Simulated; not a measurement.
## Several settings converged on the (100) slab of KNbO3 (cut from a parent of space group no. 38; 10 atoms in the cell)

```yaml
crystal:
  lattice:
    - [4.08329, 0.00000, 0.00000]
    - [-4.09780, 4.08326, 0.00000]
    - [0.00000, 0.00000, 20.02749]
  atoms:
    - { symbol: K, position: [0.00000, 0.51195, 0.34952] }
    - { symbol: K, position: [0.00000, 0.51195, 0.55016] }
    - { symbol: Nb, position: [0.00000, 0.99964, 0.44984] }
    - { symbol: Nb, position: [0.00000, 0.99964, 0.65048] }
    - { symbol: O, position: [0.50470, 0.53341, 0.44984] }
    - { symbol: O, position: [0.49530, 0.02871, 0.44984] }
    - { symbol: O, position: [0.00000, 0.03430, 0.34952] }
    - { symbol: O, position: [0.50470, 0.53341, 0.65048] }
    - { symbol: O, position: [0.49530, 0.02871, 0.65048] }
    - { symbol: O, position: [0.00000, 0.03430, 0.55016] }
```

Base method: PBEsol, default PAW files made with PBE (plane waves).

Base settings: basis.ecutwfc = 420 eV; kpoints.mp_grid.grid = 6 6 1; hamiltonian.xc = pbesol; hamiltonian.pseudopotentials = {kind: paw} (the program's default PAW files); scf.occupations.method = fermi_dirac; scf.occupations.width = 0.05 eV.

The count of work is k-points × plane waves × bands × iterations; it is no time. 

**The vacuum with a dipole correction**

In this ladder: efield.axis = 3; efield.dipole_correction = true.

The mesh stays at the base's, so the ladder's end is converged at best in this setting alone.

Only quantities that move along the ladder and can be compared are tabulated.

| vacuum between outermost atoms (Å) | free energy less the last step's (meV/atom) | largest difference of a force vector from the last step's (eV/Å) | count of work / last |
|---|---|---|---|
| 6.0 | 0.95 | 0.075 | 0.36 |
| 8.0 | 0.13 | 0.011 | 0.37 |
| 10.0 | 0.06 | 0.002 | 0.57 |
| 14.0 | 0.01 | 0.000 | 0.71 |
| 20.0 | 0.00 | 0.000 | 1.0 |

Smallest vacuum between outermost atoms (Å) that holds the free energy within 0.5 meV/atom of the last step, with all finer ones: 8.0, at 0.37 of the last step's count of work; the step before is off by 0.95 meV/atom.

Smallest vacuum between outermost atoms (Å) that holds the forces within 0.005 eV/Å of the last step, with all finer ones: 10.0; the step before is off by 0.011 eV/Å.

**The plane-wave cutoff**

The mesh stays at the base's, so the ladder's end is converged at best in this setting alone.

Only quantities that move along the ladder and can be compared are tabulated.

| basis.ecutwfc | free energy less the last step's (meV/atom) | largest difference of a force vector from the last step's (eV/Å) | count of work / last |
|---|---|---|---|
| 210 eV | 3365.82 | 1.517 | 0.19 |
| 250 eV | 1179.23 | 0.457 | 0.15 |
| 295 eV | 343.49 | 0.216 | 0.21 |
| 355 eV | 49.74 | 0.022 | 0.27 |
| 420 eV | 4.16 | 0.001 | 0.35 |
| 505 eV | 0.60 | 0.001 | 0.47 |
| 630 eV | 0.27 | 0.000 | 0.65 |
| 840 eV | 0.00 | 0.000 | 1.0 |

Coarsest basis.ecutwfc that holds the forces within 0.01 eV/Å of the last step, with all finer ones: 420 eV, at 0.35 of the last step's count of work; the step before is off by 0.022 eV/Å.

Coarsest basis.ecutwfc that holds the free energy within 5 meV/atom of the last step, with all finer ones: 420 eV, at 0.35 of the last step's count of work; the step before is off by 50 meV/atom.

On the base run: the starting cell comes from a database of computed structures (which also holds hypothetical and non-ambient phases and stackings), without a prior relaxation at this level. The slab is cut from that crystal, and its faces are unrelaxed. Its lattice was rescaled by up to half a per cent. Spin polarisation is off. In the base run, forces exceed 1 eV/Å.

Keys are those of the program.
